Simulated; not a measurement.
Cell and atoms of amorphous Al46O73H2 on silicon (001): Atoms 1 to 72 are the crystal's; the lateral cell is the crystal's, and c was relaxed. No test for moments was run.

```
Al46H2O73Si72
1.0
   10.94000     0.00000     0.00000
    0.00000    10.94000     0.00000
    0.00000     0.00000    24.27299
Si Al O H
72 46 73 2
Cartesian
 10.77222   0.48466   0.27242
  2.86498   3.12691   0.38734
 10.38521   5.96754   0.65171
  2.59908   8.20112   0.41470
  5.68637  10.86558   0.14029
  8.38376   2.63669   0.36493
  5.70573   5.37497   0.44976
  8.67640   7.68774   0.32780
  1.41085   1.60840   1.61879
  4.35903   4.07358   1.88879
  1.35691   6.75794   1.77973
  4.21224   9.54669   1.55083
  6.85600   1.34933   1.64562
  9.48369   4.15554   1.83801
  6.91711   6.88114   1.73566
  9.66572   9.58524   1.46362
  0.01225   2.82552   3.09441
  2.77805   0.04585   2.89365
  0.04192   8.26969   3.02764
  2.77710   5.41032   3.10065
  5.57748   2.61935   3.18928
  8.24123  10.87759   2.93173
  5.47924   8.22845   3.03718
  8.12244   5.47853   3.18909
  1.37683   4.11257   4.49047
  4.08464   1.30082   4.42644
  1.39515   9.65048   4.36490
  4.08978   6.86577   4.41024
  6.82146   4.08469   4.53853
  9.54844   1.37112   4.34361
  6.85015   9.58876   4.37972
  9.58027   6.88247   4.41960
 10.91002   0.03833   5.72779
  2.72310   2.69905   5.78571
 10.90611   5.47757   5.81415
  2.71134   8.23155   5.77457
  5.46381  10.89682   5.79067
  8.21564   2.71477   5.82447
  5.40373   5.46598   5.79651
  8.17611   8.23111   5.76931
  1.32006   1.37095   7.12739
  4.04406   4.09858   7.14408
  1.30523   6.86001   7.15250
  4.11728   9.52280   7.17378
  6.77198   1.39096   7.15137
  9.54328   4.09033   7.22328
  6.80749   6.82245   7.11147
  9.49017   9.66271   7.10988
 10.88723   2.66362   8.56848
  2.69231  10.92449   8.43940
 10.79533   8.23765   8.42930
  2.66861   5.42522   8.50284
  5.40247   2.76862   8.52609
  8.12413   0.07530   8.54455
  5.46817   8.10830   8.55092
  8.09258   5.47607   8.54834
  1.31265   4.04720   9.89827
  3.99260   1.39737   9.84133
  1.27918   9.55872   9.71652
  4.02035   6.76058   9.91767
  6.68595   4.14804   9.96284
  9.50028   1.36264   9.98573
  6.83222   9.53293   9.87346
  9.36730   6.96901   9.84655
 10.78133  10.65340  11.13118
  2.75545   2.79507  11.32261
  0.23665   5.89294  10.85086
  2.65188   8.26139  11.09573
  5.09573  10.63738  11.00389
  8.11998   2.88220  11.28730
  5.00782   5.17490  11.41750
  7.99917   8.18396  11.44411
  7.63786  10.29662  21.99697
  2.69086   7.70686  13.52362
  0.82088   0.22472  18.99133
  9.99252   9.98310  17.27982
  0.42363   7.14032  20.72223
  7.52918   2.09582  18.12615
  2.64827   1.92091  14.48082
  0.28884   6.19859  13.20245
  5.90478   7.26342  13.61976
  9.07847   0.82558  14.68969
 10.56812   7.34618  15.79540
  4.17496   3.26704  21.76521
 10.25500   4.86354  22.81591
  2.30412   2.92196  17.30040
  7.08655   2.20301  20.89355
  4.30474   5.64348  17.28973
  9.32942   3.76484  13.88173
  3.91145   0.34924  16.22261
  1.46288  10.06810  15.51587
  4.14012   0.67907  22.69427
  1.14524   5.52055  18.20905
 10.28455   1.46879  21.83208
  6.38331   3.72179  15.79847
  4.87632   6.22674  20.55476
  8.47453   5.24276  16.90144
 10.33953   1.96749  16.61529
  2.47208   1.57244  20.26601
  3.57774   9.55704  20.40260
  7.60096   8.15361  16.44654
  1.25165   4.71598  15.28546
  3.93840   9.99001  13.39851
  9.71183   9.25478  20.63561
  4.94149   8.85509  17.57475
  8.16052   6.81346  21.48654
  4.33283   4.26879  14.07292
  6.74198   9.94885  19.35458
  1.04142   4.09349  21.01129
  3.64532   5.69849  23.46694
  1.40463   9.85797  22.53464
  0.36089   0.93136  13.13970
  9.56590   3.58554  19.42420
  7.01018   0.20156  16.42889
  6.77219   4.95763  19.06381
  9.77873   9.06645  12.89713
  6.21257   1.38881  13.47438
  7.19231   4.17113  23.13073
  8.42732   9.78392  16.41504
  6.91905  10.12593  23.56371
  1.44424   9.23430  24.15219
  9.35471  10.72980  21.69671
  2.21133   9.35096  14.04138
  7.73030   9.09665  20.60544
  0.56986   5.67309  21.71105
  6.74853   7.30113  12.09001
  0.49041   5.92576  16.54829
 10.76171   4.76183  14.17350
  6.70212   6.19408  20.54230
  6.70608   8.52191  17.94891
  3.73684   9.68559  11.54835
  1.84212   6.31506  14.21666
  1.33044   6.83294  19.28284
  9.91416   2.08012  13.64646
  6.09133   3.21988  21.97576
  8.71727   4.07183  12.28207
  4.15576   7.36972  17.19566
  2.65577   4.70742  17.52621
  2.10133   1.99682  12.66250
 10.36174   7.58534  13.98571
  0.56105   0.43774  22.99446
  8.97259   6.94966  16.57484
  0.53768   8.82811  21.38255
  5.44911  10.90370  12.64039
  8.24759   7.79150  22.98274
  6.77005   7.59766  15.06384
  7.29274   0.57716  14.65963
  3.39396   2.04092  16.24624
  8.66826   5.01260  18.76599
  6.60376   2.12909  16.64906
  4.11609   1.48163  21.06024
  6.76672   4.92829  17.23088
  3.16311  10.16950  22.10783
  0.57475   1.26794  20.48205
  3.98081   7.79903  20.91334
  5.38793  10.36762  16.55121
  4.93040   9.68607  19.25752
  8.27186   4.18392  15.35404
  3.91033   0.54516  14.40891
  2.31226  10.52151  19.70896
  6.76400   3.11044  19.36161
  5.62583   2.96053  14.21242
  4.83707   4.79560  15.74914
  9.26053   2.57249  17.97070
  2.57705   3.33042  20.84987
  2.10511   1.80446  18.57354
  7.37213   0.33704  18.27885
  8.89954   2.44454  20.73996
  2.73518  10.13711  16.71598
  3.11939   7.37487  23.30589
  2.63603   3.77556  14.50868
 10.30747   9.85228  19.04116
  4.93799   5.35950  18.99393
  5.10417   5.63947  13.11151
  6.72251   0.47740  20.92677
  9.55333   1.54179  23.91818
  0.74272   3.21259  16.39286
  2.37423   4.50645  23.87462
  0.31649   4.21829  19.32741
  9.59601   7.39141  20.56909
  3.92163   3.89028  12.00659
 10.01096  10.44218  13.99992
  8.52970   5.12778  22.20173
  3.60145   2.33937  23.33190
 10.86996   3.27258  22.15938
  1.23228   0.81320  14.75714
  7.22125   1.83932  12.15378
  4.42050   8.25303  13.75005
  0.12640   0.49230  17.33651
  0.17468   8.96559  16.28316
  4.18618   5.14731  21.79934
  3.62601   7.70868  21.88242
  1.33502   6.88549  10.42048
```

All values below come from PBE, scalar-relativistic without spin-orbit coupling (plane waves to 420 eV, PAW).

The film was packed at random, melted and quenched by ab initio MD while the crystal's atoms were held, annealed with the faces free, and all was then relaxed with DFT. The hot cell started wider than the set density and was brought back towards it in steps. It is a model cell: composition and starting density were chosen by hand. No dispersion term was used.

Neighbours within Si-Si 2.60 Å, Si-Al 2.55 Å, Si-O 2.12 Å, Si-H 1.70 Å, Al-Al 2.66 Å, Al-O 2.30 Å, Al-H 1.82 Å, O-O 1.58 Å, O-H 1.16 Å, H-H 0.90 Å count as bonded. Two cations that share two anions don't count as bonded, nor two that share one unless they lie closer than Si-Si 2.38 Å, Si-Al 2.48 Å, Al-Al 2.59 Å.

Problem. Which bonds join crystal and film, and how many per nm² of interface (two interfaces a cell)?

Solution. Si-O: 19 (7.9 per nm²), Si-Al: 9 (3.8 per nm²), Si-H: 1 (0.4 per nm²).

Problem. Give the coordination and bond lengths of the film's atoms.

Solution. 
The mean coordination of Al by anions is 4.07 (2 with 2, 7 with 3, 24 with 4, 12 with 5, 1 with 6); 11 close contacts or bonds to cations besides, the mean coordination of O comes out as 2.84 (12 with 2, 61 with 3) and the mean coordination of H is 1.00 (2 with 1). The mean Al-O bond is 1.844 Å (spread 0.084 Å, 187 counted) and the mean Al-Al close contact comes out as 2.569 Å (spread 0.000 Å, 1 counted). The bond angle at Al comes out as mean 108.1°, spread 20.7° and the bond angle at O is mean 118.2°, spread 17.9°.

Problem. How many Si atoms have 0, 1, 2, 3 and 4 or more oxygen neighbours?

Solution. 0: 60, 1: 5, 2: 7.
